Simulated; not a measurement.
Take InAs in the zinc blende structure (space group F-43m, No. 216; a = 6.186 Å) as the base. Axes: x, y, z lie along the cube axes.

All numbers come from plane-wave PAW DFT at the PBE level (unnamed code 420 eV), no spin-orbit coupling.

Base values:

| Property | Value |
|---|---|
| Shortest interatomic distance | 5.062 bohr |
| Pressure | 0.0 GPa |
| Band gap | zero |

It is then changed as follows: the cell is stretched by 2.00 % along z with no lateral relaxation; the atoms relax in the strained cell.

Q: What does the calculation give for the energy relative to the base after the change?

A: The energy increases by 2.5 meV/atom.

Q: How does this affect the shortest interatomic distance?

A: The shortest interatomic distance increases by 0.034 bohr to 5.096 bohr.

Q: What does the calculation give for the pressure after the change?

A: The pressure (mean of the normal stresses, compression positive) goes from zero to -0.9 GPa.

Q: What does the calculation give for the band gap after the change?

A: The band gap remains zero.

The mesh was chosen for an insulator and is coarse for the gapless case. Stability against distortions was not tested. All final runs are without spin polarisation. The zero or small gap of InAs can change with the level of theory.
